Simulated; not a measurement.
A computed series for GaP: point defects

Base system: a 16-atom supercell of GaP in the zinc blende structure (space group F-43m, No. 216; a = 5.5060 Å) at its relaxed geometry.

One neutral defect a cell, atoms relaxed at fixed cell.

Level of theory: PBE, PAW, cutoff 420 eV, spin-orbit coupling left out.

```csv
variant,largest displacement of a host atom from its site in the perfect cell,pressure
perfect supercell,–,0.0 GPa
"H interstitial (started 2.38 Å from the nearest host atom), symmetric start",0.02 Å,0.4 GPa
P on a Ga site (antisite),[?],[?]
"P interstitial (started 2.25 Å from the nearest host atom), symmetric start",0.98 Å,3.8 GPa
"Ge on a Ga site, symmetric start",0.03 Å,0.9 GPa
```

Complete the table.


- P on a Ga site (antisite), largest displacement of a host atom from its site in the perfect cell: 0.01 Å
- P on a Ga site (antisite), pressure: 0.2 GPa

Perfect GaP is non-magnetic and was run without spin polarisation; the defect cells were run with it. The cell is small, so the values are those of an ordered compound at a high defect concentration; dilute-limit values will differ. The mesh was chosen for an insulator and is coarse for the gapless case. Defects with a symmetric start kept the site's symmetry and may sit on a saddle; the others started slightly shaken. Starting moments died away, wholly or in part, for P on a Ga site (antisite), P interstitial (started 2.25 Å from the nearest host atom) and Ge on a Ga site; another magnetic solution may exist.
